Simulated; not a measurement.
Element substitutions in AlP

Base system: AlP in the zinc blende structure (space group F-43m, No. 216; a = 5.4786 Å).

Each row replaces one element on all its sites; cell and atoms are relaxed.

Levels (PAW): r2SCAN (500 eV, spin-orbit coupling left out); HSE06 (420 eV, no spin-orbit coupling).

Band gaps by level, all at the geometries relaxed with r2SCAN:

```csv
case,r2SCAN,HSE06
base,1.93 eV,2.28 eV
Al → Ga,1.85 eV,2.26 eV
P → As,1.82 eV,2.09 eV
```

Single points use the geometry relaxed with r2SCAN. HSE06 was sampled on its mesh, a few special points and the semilocal edge points, so its gap is an upper bound. Whether these cells are dynamically stable was not tested.
